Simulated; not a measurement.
# F on monolayer 1H MoS2, one in a 3x3 cell, started at the site 'bridge S-S (span 3.2 Å)'

Host crystal: monolayer 1H MoS2, with a band gap (PBE, scalar-relativistic without spin-orbit coupling).

Computed with PBE (plane waves to 420 eV, PAW).

Model: 28-atom slab, 2x2x1 mesh, Fermi-Dirac 0.01 eV, dipole correction, 1 atoms held, the rest relaxed; no symmetry held; spin-polarised, ending with about 1.0 μB a cell; orders that need a larger cell were not tried, no spin-orbit, no U, no dispersion correction. At the end it is bonded to S. In PBE it is, or lies within 0.03 eV of, the lowest of the starts that converged.

```yaml
adsorption energy against ½ F2(g): -469 meV
change_of_the_step_from_the_bottom_to_the_top_vacuum_level_against_the_clean_slab: 0.54 eV
energy_released_by_relaxation: 2.85 eV
height of the binding atom over the mean of the host atoms within 0.3 Å of the top one: 1.738 Å
magnetic_moment_of_the_cell: 1.00 μB
nearest_host_atoms_of_the_binding_atom: S at 1.85 Å, S at 3.23 Å, S at 3.23 Å
largest_move_of_a_host_atom: 0.04 Å
note: in the relaxation the adsorbate left its starting site by 1.1 Å
cost: about 23 core-minutes (a rough figure)
```

A negative adsorption energy means that the adsorbate is more stable on the surface than in its reference.
